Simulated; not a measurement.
The parent structure is PbTiO3 (space group P4mm, No. 99).

```xyz
5
Lattice="3.8419 0.0000 0.0000 0.0000 3.8419 0.0000 0.0000 0.0000 4.4871" Properties=species:S:1:pos:R:3 pbc="T T T"
Ti     1.9210     1.9210     2.1316
Pb     0.0000     0.0000     0.1059
O      1.9210     1.9210     3.8729
O      1.9210     0.0000     1.6697
O      0.0000     1.9210     1.6697
```

Level of theory: r2SCAN (plane waves to 500 eV, PAW, no spin-orbit coupling).

For the base:

| Quantity | Value |
|---|---|
| Gap between the host's bands | 2.15 eV |
| Gap character | indirect, X → Z |

The change: hole doping at 7.0×10^21 cm⁻³ (0.464 per cell), with a uniform compensating background at fixed cell and a 300 K Fermi–Dirac width.

Problem. Predict the new Fermi level from band edge.

Solution. The Fermi level relative to the doped band's edge (positive inside the band; to 0.05 eV) is +0.80 eV.

Problem. How does this affect the gap between the host's bands?

Solution. The gap between the host's bands drops by 0.10 eV, from 2.15 eV to 2.05 eV.

Problem. What happens to the largest internal atomic displacement?

Solution. The largest internal atomic displacement comes out as 0.050 Å.

Problem. Estimate the effect on the gap character.

Solution. The gap character stays indirect, X → Z.

Carriers are added with a uniform compensating background; total energy and stress of such cells depend on the potential's zero and are not compared; many-body gap narrowing is missing at this level. With Pb present, leaving out spin-orbit coupling can change the band edges. Stability against distortions was not tested. The final runs are not spin-polarised.

The program is a first-principles code.
